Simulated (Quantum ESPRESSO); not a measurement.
Output of a Quantum ESPRESSO run (abridged):

```
     G-vector sticks info
     --------------------
     sticks:   dense  smooth     PW     G-vecs:    dense   smooth      PW
     Sum        1041    1041    293                83441    83441   12725

     bravais-lattice index     =            6
     lattice parameter (alat)  =       6.1756  a.u.
     unit-cell volume          =     787.3194 (a.u.)^3
     number of atoms/cell      =            6
     number of atomic types    =            3
     number of electrons       =        75.00
     number of Kohn-Sham states=           46
     kinetic-energy cutoff     =      85.0000  Ry
     charge density cutoff     =     340.0000  Ry
     scf convergence threshold =      1.0E-10
     mixing beta               =       0.3000
     number of iterations used =            8  plain     mixing
     Exchange-correlation= PBESOL
                           (   1   4  10   8   0   0   0)

     crystal axes: (cart. coord. in units of alat)
               a(1) = (   1.000000   0.000000   0.000000 )
               a(2) = (   0.000000   1.000000   0.000000 )
               a(3) = (   0.000000   0.000000   3.342811 )

     reciprocal axes: (cart. coord. in units 2 pi/alat)
               b(1) = (  1.000000  0.000000  0.000000 )
               b(2) = (  0.000000  1.000000  0.000000 )
               b(3) = (  0.000000  0.000000  0.299149 )

     ./Mg.upf
     Pseudo is Norm-conserving, Zval = 10.0
     Using radial grid of 1510 points,  4 beta functions with:

     ./Sc.upf
     Pseudo is Norm-conserving + core correction, Zval = 11.0
     Using radial grid of 1642 points,  6 beta functions with:

     ./Ru.upf
     Pseudo is Norm-conserving + core correction, Zval = 16.0
     Using radial grid of 1584 points,  6 beta functions with:

     atomic species   valence    mass     pseudopotential
     Mg               10.00    24.30500     Mg( 1.00)
     Sc               11.00    44.95590     Sc( 1.00)
     Ru               16.00   101.07000     Ru( 1.00)

     16 Sym. Ops., with inversion, found

   Cartesian axes

     site n.     atom                  positions (alat units)
         1        Mg     tau(   1) = (   0.5000000   0.5000000   1.6714053  )
         2        Sc     tau(   2) = (   0.0000000   0.0000000   0.0000000  )
         3        Sc     tau(   3) = (   0.0000000   0.0000000   2.3886053  )
         4        Sc     tau(   4) = (   0.0000000   0.0000000   0.9542053  )
         5        Ru     tau(   5) = (   0.5000000   0.5000000   2.8325640  )
         6        Ru     tau(   6) = (   0.5000000   0.5000000   0.5102466  )

     number of k points=    20  Fermi-Dirac smearing, width (Ry)=  0.0073
                       cart. coord. in units 2pi/alat
        k(    1) = (   0.0000000   0.0000000   0.0000000), wk =   0.0136054
        k(    2) = (   0.0000000   0.0000000   0.0997165), wk =   0.0272109
        k(    3) = (   0.0000000   0.1428571   0.0000000), wk =   0.0544218
   [... 17 lines left out ...]

     Dense  grid:    83441 G-vectors     FFT dimensions: (  40,  40, 125)

     Initial potential from superposition of free atoms

     starting charge      74.9904, renormalised to      75.0000

     Self-consistent Calculation

     iteration #  1     ecut=    85.00 Ry     beta= 0.30
     Davidson diagonalization with overlap
     ethr =  1.00E-02,  avg # of iterations =  3.0

     total energy              =    -812.32127687 Ry
     estimated scf accuracy    <       1.54541158 Ry

     iteration #  2     ecut=    85.00 Ry     beta= 0.30
     Davidson diagonalization with overlap
     ethr =  2.06E-03,  avg # of iterations =  6.0

     total energy              =    -811.42866893 Ry
     estimated scf accuracy    <      26.69656950 Ry

     iteration #  3     ecut=    85.00 Ry     beta= 0.30
     Davidson diagonalization with overlap
     ethr =  2.06E-03,  avg # of iterations =  5.0

     total energy              =    -812.81316810 Ry
     estimated scf accuracy    <       0.57575607 Ry

   [... 15 blocks of this kind left out ...]

     iteration # 19     ecut=    85.00 Ry     beta= 0.30
     Davidson diagonalization with overlap
     ethr =  6.05E-13,  avg # of iterations =  7.2

     total energy              =    -812.85585276 Ry
     estimated scf accuracy    <          2.9E-09 Ry

     iteration # 20     ecut=    85.00 Ry     beta= 0.30
     Davidson diagonalization with overlap
     ethr =  6.05E-13,  avg # of iterations =  5.5

     End of self-consistent calculation

          k = 0.0000 0.0000 0.0000 ( 10393 PWs)   bands (ev):

   -63.2143 -59.5851 -59.5835 -36.7586 -36.7582 -36.4049 -30.1794 -30.1794
   -30.1739 -29.6304 -29.6053 -29.6004 -29.6004 -29.5973 -29.5973 -15.5920
   -15.5571 -15.3700 -15.3700 -15.3699 -15.3699 -15.1270 -15.0375 -15.0375
     6.1723   7.5057   7.6721   8.8254   9.1245   9.2596   9.4035  10.8710
    11.3428  11.3428  11.4752  11.4752  11.5495  11.7606  12.7965  13.1444
    13.5827  14.3812  14.3812  14.4757  14.6467  14.8466

          k = 0.0000 0.0000 0.0997 ( 10400 PWs)   bands (ev):

   -63.2143 -59.5851 -59.5835 -36.7585 -36.7582 -36.4049 -30.1794 -30.1794
   -30.1739 -29.6304 -29.6053 -29.6004 -29.6004 -29.5973 -29.5973 -15.5940
   -15.5549 -15.3700 -15.3700 -15.3699 -15.3699 -15.1272 -15.0375 -15.0375
     6.3347   6.8436   8.4118   8.8267   9.0622   9.2574   9.4272  10.4719
    11.3432  11.3432  11.4750  11.4750  11.5496  11.7605  12.8256  13.4181
    13.5266  14.3338  14.3338  14.5058  14.6095  14.8950

   [... 18 blocks of this kind left out ...]

     the Fermi energy is    12.0553 ev

!    total energy              =    -812.85585276 Ry
     estimated scf accuracy    <          1.2E-11 Ry
     smearing contrib. (-TS)   =      -0.00915165 Ry
     internal energy E=F+TS    =    -812.84670111 Ry

     The total energy is F=E-TS. E is the sum of the following terms:
     one-electron contribution =    -446.87940640 Ry
     hartree contribution      =     244.92884287 Ry
     xc contribution           =    -131.63682403 Ry
     ewald contribution        =    -479.25931355 Ry

     convergence has been achieved in  20 iterations

     Forces acting on atoms (cartesian axes, Ry/au):

     atom    1 type  1   force =     0.00000000    0.00000000    0.00000000
     atom    2 type  2   force =     0.00000000    0.00000000    0.00000000
     atom    3 type  2   force =     0.00000000    0.00000000    0.01583565
     atom    4 type  2   force =     0.00000000    0.00000000   -0.01583565
     atom    5 type  3   force =     0.00000000    0.00000000   -0.00129660
     atom    6 type  3   force =     0.00000000    0.00000000    0.00129660

     Total force =     0.022470     Total SCF correction =     0.000014

          total   stress  (Ry/bohr**3)                   (kbar)     P=      -54.38
  -0.00036769   0.00000000   0.00000000          -54.09        0.00        0.00
   0.00000000  -0.00036769   0.00000000            0.00      -54.09        0.00
   0.00000000   0.00000000  -0.00037361            0.00        0.00      -54.96

   JOB DONE.
```

Problem. Write an input that gives this output.

Solution. Other spellings and defaults could give the same log, and not every line can be read from it. The input that was run (DFT, PBEsol, plane waves, PseudoDojo standard norm-conserving (PBESOL) pseudopotentials):

```fortran
&CONTROL
   calculation = 'scf'
   prefix = 'MgSc3Ru2'
   outdir = './work'
   pseudo_dir = './'
   tprnfor = .true.
   tstress = .true.
/
&SYSTEM
   ibrav = 6
   celldm(1) = 6.17560797
   celldm(3) = 3.3428106136
   nat = 6
   ntyp = 3
   ecutwfc = 85
   occupations = 'smearing'
   smearing = 'fd'
   degauss = 0.0073499
/
&ELECTRONS
   conv_thr = 1.0d-10
   mixing_beta = 0.3
/
ATOMIC_SPECIES
Mg    24.3050  Mg.upf
Sc    44.9559  Sc.upf
Ru   101.0700  Ru.upf
ATOMIC_POSITIONS {alat}
Mg    0.50000000    0.50000000    1.67140531
Sc    0.00000000    0.00000000    0.00000000
Sc    0.00000000    0.00000000    2.38860532
Sc    0.00000000    0.00000000    0.95420529
Ru    0.50000000    0.50000000    2.83256400
Ru    0.50000000    0.50000000    0.51024661
K_POINTS {automatic}
7 7 3  0 0 0
```

The starting cell comes from a database of computed structures (which also holds hypothetical and non-ambient phases and stackings), without a prior relaxation at this level. Its lattice was rescaled by a random factor within 2.5 % of one. Spin polarisation is off. With a pressure of about -5 GPa the cell is away from its equilibrium volume at this level.
